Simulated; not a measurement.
Habitual settings against a tight run: BaMg2P2 (P-3m1, 5 atoms in the cell)

Self-consistent single point.

```
Ba(MgP)2
1.0
    4.41015     0.00000     0.00000
   -2.20507     3.81930     0.00000
    0.00000     0.00000     7.68923
Ba Mg P
1 2 2
Direct
  0.00000   0.00000   0.00000
  0.66667   0.33333   0.37814
  0.33333   0.66667   0.62186
  0.66667   0.33333   0.72125
  0.33333   0.66667   0.27875
```

Level of theory: LDA (PW92), PAW files made with PBE (plane waves).

Base settings: basis.ecutwfc = 420 eV; kpoints.mp_grid.grid = 9 9 5; hamiltonian.xc = lda; hamiltonian.pseudopotentials = {kind: paw} (the program's default PAW files); scf.occupations.method = fixed.

Tight run (finer mesh or higher cutoff; not a proven limit): basis.ecutwfc: 420 eV → 590 eV; kpoints.mp_grid.grid: 9 9 5 → 13 13 7; scf.convergence.dr2_threshold: default (1e-07 eV) → 1e-09 eV. It gave top of the valence band (on the code's own zero) 5.73 eV; gap on the k-point mesh 1.09 eV; pressure -4.03 GPa; largest force (vector length) 0.121 eV/Å.

Quick runs, as changes from the base:
- A: the base itself
- B: basis.ecutwfc: 420 eV → 250 eV; kpoints.mp_grid.grid: 9 9 5 → 6 6 6
- C: basis.ecutwfc: 420 eV → 295 eV; kpoints.mp_grid.grid: 9 9 5 → 4 4 4; hamiltonian.xc: lda → pbesol [PBEsol]
- D: basis.ecutwfc: 420 eV → 210 eV; kpoints.mp_grid.grid: 9 9 5 → 4 4 4; hamiltonian.xc: lda → pbesol; scf.occupations.method: fixed → gaussian; scf.occupations.width: default → 0.136 eV [PBEsol]
- E: basis.ecutwfc: 420 eV → 250 eV; kpoints.mp_grid.grid: 9 9 5 → 3 3 3; scf.convergence.dr2_threshold: default (1e-07 eV) → 0.0001 eV
- F: basis.ecutwfc: 420 eV → 250 eV; kpoints.mp_grid.grid: 9 9 5 → 1 1 1
- G: kpoints.mp_grid.grid: 9 9 5 → 3 3 3; hamiltonian.xc: lda → b3lyp [B3LYP]
- H: kpoints.mp_grid.grid: 9 9 5 → 4 4 4; hamiltonian.xc: lda → hse06 [HSE06]

Dashes: energy of C, D, G, H, another energy zero; count of G, H, another kind of functional, whose work the count does not hold.

Gaps are read on each run's own mesh, which may miss the band edges.

† marks runs with another functional, U, potentials or spin treatment: their distance from the tight run is not a convergence error alone.

The count of work is k-points × plane waves × bands × iterations; it is no time. 

Pressures in the table are the program's without its Pulay estimate, at a fixed set of plane waves; the tight run's value above holds the estimate.

The starting cell comes from a database of computed structures (which also holds hypothetical and non-ambient phases and stackings), without a prior relaxation at this level. Its lattice was rescaled by a random factor within 2.5 % of one. In the base run, with a pressure of about -4 GPa the cell is away from its equilibrium volume at this level.

| run | energy less tight (meV/atom) | pressure less tight (GPa) | largest miss in a force vector (eV/Å) | gap on the mesh less tight (eV) | count of work / tight |
|---|---|---|---|---|---|
| A | 0.6 | -0.01 | 0.000 | 0.018 | 0.19 |
| B | 199.3 | -7.71 | 0.004 | -0.006 | 0.059 |
| C† | – | -0.10 | 0.057 | -0.003 | 0.029 |
| D† | – | -25.64 | 0.029 | 0.033 | 0.018 |
| E | 235.4 | -7.62 | 0.023 | 0.265 | 0.0092 |
| F | 2116.7 | 0.11 | 0.309 | 0.214 | 0.0020 |
| G† | – | 3.76 | 0.130 | 1.621 | – |
| H† | – | 2.24 | 0.059 | 0.714 | – |

Among the runs at the tight run's level, the energy misses run from 0.6 to 2116.7 meV/atom.

Keys are those of the program.
